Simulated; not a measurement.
**AgI (Fm-3m, No. 225; start mp-22919; rocksalt, the high-pressure phase; at ambient conditions AgI is wurtzite or zincblende)**

Computed with PBE0 form with 10 % exact exchange (PAW).

Numerical settings: plane-wave cutoff 460 eV, 8×8×8 k mesh, Fermi–Dirac smearing 0.01 eV, no spin polarisation, scalar-relativistic PAW data made under PBE.

Cell (relaxed with PBEsol):

```cif
data_AgI
_chemical_formula_sum 'Ag1 I1'
_space_group_name_H-M_alt 'P 1'
_space_group_IT_number 1
_cell_length_a 4.23220
_cell_length_b 4.23220
_cell_length_c 4.23220
_cell_angle_alpha 60.000
_cell_angle_beta 60.000
_cell_angle_gamma 60.000
loop_
_space_group_symop_operation_xyz
  'x, y, z'
loop_
_atom_site_label
_atom_site_type_symbol
_atom_site_fract_x
_atom_site_fract_y
_atom_site_fract_z
_atom_site_occupancy
Ag1 Ag 0.00000 0.00000 0.00000 1
I1 I 0.50000 0.50000 0.50000 1
```

```yaml
band_gap: 1.18 eV (on the SCF k mesh)
smallest_direct_gap_on_the_k_points_sampled: 3.30 eV
```

Note: cell and atoms aren't relaxed at this level (pressure 3.7 GPa).

Spin–orbit coupling is not included; with these elements it can move the gap by several tenths of an eV or more.

Static lattice: no zero-point or thermal effects.

It cost roughly 3 core-minutes of CPU time.

A start named mp-… is a Materials Project structure.
